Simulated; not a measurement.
CoSi: element substitutions

The parent structure is CoSi (space group P2_13, No. 198; non-magnetic).

```cif
data_Co4Si4
_chemical_formula_sum 'Co4 Si4'
_space_group_name_H-M_alt 'P213'
_space_group_IT_number 198
_space_group_name_Hall 'P 2ac 2ab 3'
_cell_length_a 4.43073
_cell_length_b 4.43073
_cell_length_c 4.43073
_cell_angle_alpha 90.000
_cell_angle_beta 90.000
_cell_angle_gamma 90.000
loop_
_atom_site_label
_atom_site_type_symbol
_atom_site_symmetry_multiplicity
_atom_site_Wyckoff_symbol
_atom_site_fract_x
_atom_site_fract_y
_atom_site_fract_z
_atom_site_occupancy
Co1 Co 4 a 0.14501 0.14501 0.14501 1
Si1 Si 4 a 0.84319 0.84319 0.84319 1
```

Each row replaces one element on all its sites; cell and atoms are relaxed.

Computed with Kohn–Sham DFT with the PBE functional, run with PAW and 420 eV plane waves, no spin-orbit coupling.

| variant | shortest interatomic distance | density | space group |
|---|---|---|---|
| base | 2.316 Å | 6.64 g/cm³ | P2_13 (No. 198) |
| Si → Pd | 2.512 Å | 10.00 g/cm³ | P2_13 (No. 198) |
| Co → Hg | 2.767 Å | 8.96 g/cm³ | Fm-3m (No. 225) |
| Si → Tl | 2.703 Å | 12.43 g/cm³ | P2_13 (No. 198) |

The magnetic state is the one reached from the starting moments; the real material's order can differ, and small cells can't hold many antiferromagnetic ones. No phonon test of stability was made. As relaxed here, CoPd, HgSi and TlCo are hypothetical phases, not in the database extracts checked. Starting moments died away, wholly or in part, for the base; another magnetic solution may exist. Spin-polarised in the final run: CoPd and TlCo; the other runs are not.
